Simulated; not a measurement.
We consider GeS₂ (I-42d, No. 122, 6 atoms in the cell; start mp-7582), described by PBE0 (PAW).

Numerical settings: plane-wave cutoff 500 eV, 6×6×6 k mesh, gaussian smearing 0.02 eV, scalar-relativistic PAW data made under PBE.

Cell (relaxed with r²SCAN):

```
GeS2
1.0
   -2.84349     2.84349     4.49906
    2.84349    -2.84349     4.49906
    2.84349     2.84349    -4.49906
Ge S
2 4
Direct
  0.00000   0.00000   0.00000
  0.75000   0.25000   0.50000
  0.64729   0.62500   0.52229
  0.37500   0.89729   0.02229
  0.10271   0.12500   0.47771
  0.87500   0.35271   0.97771
```

### Question
Estimate the band gap that the calculation returns.

### Answer

* **band gap**: 4.44 eV (on the SCF k mesh)

Note: cell and atoms aren't relaxed at this level (largest force component 0.11 eV/Å).

Spin–orbit coupling is not included.

Computed values are for the static lattice.

Computing time: very roughly 12 core-minutes.

A start named mp-… is a Materials Project structure, which need not be a measured phase.
